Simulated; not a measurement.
CsCl-type ZrRu, treated with r²SCAN-D4 (plane waves, PAW).

Run with plane-wave cutoff 500 eV, 18×18×18 k mesh, Fermi–Dirac smearing 0.1 eV, no spin polarisation, scalar-relativistic PAW data made under PBE.

Computed at the level's own relaxed cell.

Question: What does this level give for the equilibrium volume per atom and lattice parameter a?

Answer: 
- equilibrium volume per atom = 17.23 Å³/atom
- lattice parameter a = 3.254 Å

The run finds no gap.

The computed numbers hold no vibrational or temperature effects.

Computing time: roughly 30 core-seconds.

The program is a code for electronic structure.
